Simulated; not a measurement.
The parent structure is Pt in the fcc (Cu type) structure (space group Fm-3m, No. 225; a = 3.972 Å; relaxed with 0.1 eV smearing). Axes: x, y, z lie along the cube axes.

Calculations: Kohn–Sham DFT with the PBE functional, run with PAW and 420 eV plane waves, no SOC, earlier PAW set.

The change: biaxial strain −2.23 %, plane normal [001], relaxed out of plane (Cartesian); in-plane vectors clamped, the third vector and the atoms free.

Task: What does the calculation give for the out-of-plane strain and in-plane stress after the change?

Result: The out-of-plane strain amounts to +3.13 %; the mean in-plane stress (compression positive) comes out as +6.0 GPa.

Stability against distortions was not tested. The final runs are not spin-polarised.
